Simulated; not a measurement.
AlB2-type AlB2 was calculated with HSE06 (plane waves, PAW).

From the output:

```
WARN output.stress: scf.exx.energy_threshold = 1e-6 eV is looser than the 3e-8 eV advised for a stress under a hybrid functional (1e-8 eV for each atom of the …
Crystal: 3 atoms, lattice volume = 25.394 Å³
Basis set: ecut = 460 eV, 563 PW (Γ), exchange–correlation on 48×48×48 points (8 copies of the dense FFT grid, shifted against one another)
Bands: 9, of which v1, the nominal top of the filled ones, is band 5 counted from 1 (4 counted from 0)
Symmetry: 24 space group operations
Space group: P6/mmm (ITA 191), of the structure as read, at distance tolerance 2.9e-5 Å
k-points: 95 of 1152
SCF iter   1: F=—  HF=-849.457256 eV  |F-HF|=—  |Δ(HF+E_count)|=         —  Δρ=2.85e-3  dr2=2.16e-3
SCF iter   2: F=—  HF=-849.456963 eV  |F-HF|=—  |Δ(HF+E_count)|=   2.92e-4  Δρ=1.01e-3  dr2=1.50e-4
  ...
SCF 1 converged in 6 iterations: F = -849.457028 eV  dr2 = 9.01e-11
Crystal: 3 atoms, lattice volume = 25.394 Å³
Initial density: handed on by an earlier stage of this run
Crystal: 3 atoms, lattice volume = 25.394 Å³
SCF iter   4: F=—  HF=-850.067255 eV  |F-HF|=—  |Δ(HF+E_count)|=   3.31e-9  Δρ=6.82e-7  dr2=4.11e-10
SCF iter   5: F=-850.067255 eV  HF=-850.067255 eV  |F-HF|=6.16e-11  |Δ(HF+E_count)|=   1.99e-9  Δρ=4.99e-7  dr2=8.98e-11
SCF 3 converged in 5 iterations: F = -850.067255 eV  dr2 = 8.98e-11
Free energy (F): -850.067255 eV
Internal energy: -850.065102 eV  (E = F + TS)
E sigma→0 (E₀):  -850.066178 eV
Fermi energy:    11.871648 eV
--- Forces (eV/Å), atoms counted from 1 ---
  atom   1  Al    -0.00000000     0.00000000     0.00000000
  atom   2  B     -0.00000000    -0.00000000     0.00000000
  atom   3  B      0.00000000     0.00000000     0.00000000
--- Stress (GPa, compression-positive) ---
       -0.015340      -0.000000       0.000000
        0.000000      -0.015340       0.000000
        0.000000       0.000000       0.004401
  P = ⅓ Tr σ = -0.0088 GPa (-0.088 kbar)
```

Q: Write an input file that produces this run.

A: One answer among several that fit: 
Input:
```yaml
crystal:
  lattice:
    - [1.4962157189, -2.5915216442, 0.0]
    - [1.4962157189, 2.5915216442, 0.0]
    - [0.0, 0.0, 3.2744904452]
  atoms:
    - { symbol: Al, position: [0.0, 0.0, 0.0] }
    - { symbol: B, position: [0.3333333333, 0.6666666667, 0.5] }
    - { symbol: B, position: [0.6666666667, 0.3333333333, 0.5] }
basis:
  ecutwfc: 460
  ecutrho_ratio: 4
  xc_grid: 2
kpoints:
  mp_grid: { grid: [12, 12, 8] }
hamiltonian:
  xc: hse06
  dispersion: none
  pseudopotentials: { kind: paw }
scf:
  occupations: { method: fermi_dirac, width: 0.05 }
  convergence: { dr2_threshold: 0.0000000003 }
output:
  forces: true
  stress: true
  eigenvalues: true
```

The PAW data were made under PBE.

The program is a first-principles code.
